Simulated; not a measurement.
Cell of (CsGeI3)4/(CsCaBr3)4 cubic perovskite (001) superlattice on CsCaBr3 (CsGeI3 and CsCaBr3 held in this type, which need not be the stable form; untilted, as the cell's symmetry holds it, where a distortion can lie lower), relaxed at this level with a, b, angles of the cell held:

```
CELL_PARAMETERS angstrom
      5.77000     0.00000     0.00000
      0.00000     5.77000     0.00000
      0.00000     0.00000    48.36447
ATOMIC_POSITIONS crystal
  Cs 0.00000 0.00000 0.99804
  I  0.50000 0.50000 0.99844
  Ge 0.50000 0.50000 0.07101
  I  0.50000 0.00000 0.06273
  I  0.00000 0.50000 0.06273
  Cs 0.00000 0.00000 0.12492
  I  0.50000 0.50000 0.12938
  Ge 0.50000 0.50000 0.20148
  I  0.50000 0.00000 0.19283
  I  0.00000 0.50000 0.19283
  Cs 0.00000 0.00000 0.25504
  I  0.50000 0.50000 0.25970
  Ge 0.50000 0.50000 0.33133
  I  0.50000 0.00000 0.32290
  I  0.00000 0.50000 0.32290
  Cs 0.00000 0.00000 0.38583
  I  0.50000 0.50000 0.38973
  Ge 0.50000 0.50000 0.45887
  I  0.50000 0.00000 0.45258
  I  0.00000 0.50000 0.45258
  Cs 0.00000 0.00000 0.51671
  Br 0.50000 0.50000 0.51393
  Ca 0.50000 0.50000 0.57583
  Br 0.50000 0.00000 0.57268
  Br 0.00000 0.50000 0.57268
  Cs 0.00000 0.00000 0.63853
  Br 0.50000 0.50000 0.63425
  Ca 0.50000 0.50000 0.69527
  Br 0.50000 0.00000 0.69273
  Br 0.00000 0.50000 0.69273
  Cs 0.00000 0.00000 0.75865
  Br 0.50000 0.50000 0.75394
  Ca 0.50000 0.50000 0.81493
  Br 0.50000 0.00000 0.81252
  Br 0.00000 0.50000 0.81252
  Cs 0.00000 0.00000 0.87835
  Br 0.50000 0.50000 0.87363
  Ca 0.50000 0.50000 0.93463
  Br 0.50000 0.00000 0.93214
  Br 0.00000 0.50000 0.93214
```

Computed with PBE (plane waves to 420 eV, PAW). No spin–orbit coupling. Its k-point mesh 4×4×1, Fermi–Dirac width 0.01 eV.

**Question.** Give the plane-averaged electrostatic potential energy of an electron along the normal (the smooth PAW potential), about its mean over the cell.

**Answer.** (z (Å), V (eV)): (0.000, -0.91); (0.746, 1.57); (1.642, 4.87); (2.388, 0.31); (3.284, -3.02); (4.030, 0.87); (4.926, 3.54); (5.672, -1.13); (6.568, -0.82); (7.314, 3.59); (8.210, 3.77); (8.956, -1.27); (9.852, -3.50); (10.598, 2.76); (11.494, 1.64); (12.240, -1.84); (13.136, -0.07); (13.882, 4.16); (14.778, 1.30); (15.524, -2.38); (16.271, -3.15); (17.166, 3.39); (17.913, 0.50); (18.808, -1.89); (19.555, 0.38); (20.450, 4.01); (21.197, -0.38); (22.092, -3.79); (22.839, 0.00); (23.734, 3.22); (24.481, -2.86); (25.376, -2.20); (26.123, 3.01); (27.018, -0.66); (27.765, -9.67); (28.660, 1.82); (29.407, 3.74); (30.302, -2.47); (31.049, -3.19); (31.944, 3.00); (32.691, 1.30); (33.437, -9.25); (34.333, 0.85); (35.079, 4.09); (35.975, -0.97); (36.721, -3.52); (37.617, 2.69); (38.363, 2.60); (39.259, -9.10); (40.005, -0.68); (40.901, 4.38); (41.647, 0.63); (42.543, -3.09); (43.289, 2.37); (44.185, 2.64); (44.931, -8.15); (45.827, 0.20); (46.573, 4.62); (47.469, 1.30); (48.215, -0.93)
